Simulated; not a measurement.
**GaSe under a change: pressure −1 GPa**

Start from GaSe in the beta-GaS type structure (space group P6_3/mmc, No. 194; a = 3.753 Å, c = 16.118 Å; layered, stacked along the Cartesian z axis).

Now apply this change: hydrostatic tension (pressure −1 GPa).

Level of theory: r2SCAN+rVV10 (plane waves to 500 eV, PAW, spin-orbit coupling left out), earlier PAW set. k-mesh 10×10×2 (Γ-centred); smearing 0.05 eV (Fermi–Dirac).

The lattice parameter a increases by 0.023 Å to 3.776 Å and the c/a ratio rises by 0.1668 to 4.461. The shortest interatomic distance grows by 0.011 Å (2.432 Å → 2.443 Å) and the enthalpy H = E + PV relative to the base's energy comes out as -0.16 eV/atom. The band gap goes up by 0.124 eV to 1.60 eV and the gap character remains direct at Γ. The mean gap deformation potential ΔEg/Δln V comes out as +2.2 eV and the electron mass changes from 0.15 mₑ along c, 0.14 mₑ across (at Γ) to 0.20 mₑ along c, 0.14 mₑ across (at Γ). The valence-band top at Γ (three highest levels, from the VBM) goes from 0.00, -1.26, -1.26 eV to 0.00, -1.09, -1.09 eV and the valley order (the lowest conduction-band minima on the path, energy above the VBM, named in the base's zone) changes from Γ 1.47 eV; M (1/2, 0, 0) 1.49 eV; K (1/3, 1/3, 0) 1.70 eV to Γ 1.60 eV; M (1/2, 0, 0) 1.79 eV; K (1/3, 1/3, 0) 2.07 eV.

Load acts through the strain it causes; cell and atoms are relaxed under it. Effective masses come from finite differences of ±0.01 Å⁻¹. No phonon test of stability was made.

The program is an electronic-structure code.
